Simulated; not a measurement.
The reference is CaTiO₃ in the cubic perovskite structure (space group Pm-3m, No. 221; a = 3.841 Å; a model cell).

Computed with PBEsol, PAW, 420 eV (scalar-relativistic without spin-orbit coupling), earlier PAW set.

For the base:

| Property | Result |
|---|---|
| Width of the top valence band | 1.08 eV |
| Band gap | 1.89 eV |
| Smallest direct gap | 2.33 eV |

One thing is altered: full substitution Ca → Sr, then cell and atoms are relaxed.

Task: Estimate the effect on the width of the top valence band.

Result: The width of the top valence band decreases by 0.032 eV (1.08 eV → 1.04 eV).

Task: How does this affect the band gap?

Result: The band gap decreases by 0.037 eV (1.89 eV → 1.86 eV).

Task: What does the calculation give for the smallest direct gap after the change?

Result: The smallest direct gap falls by 0.14 eV, from 2.33 eV to 2.19 eV.

Stability against distortions was not tested. The final runs are not spin-polarised. Many cubic perovskites are stable only at high temperature; tilts and polar distortions were not tested.
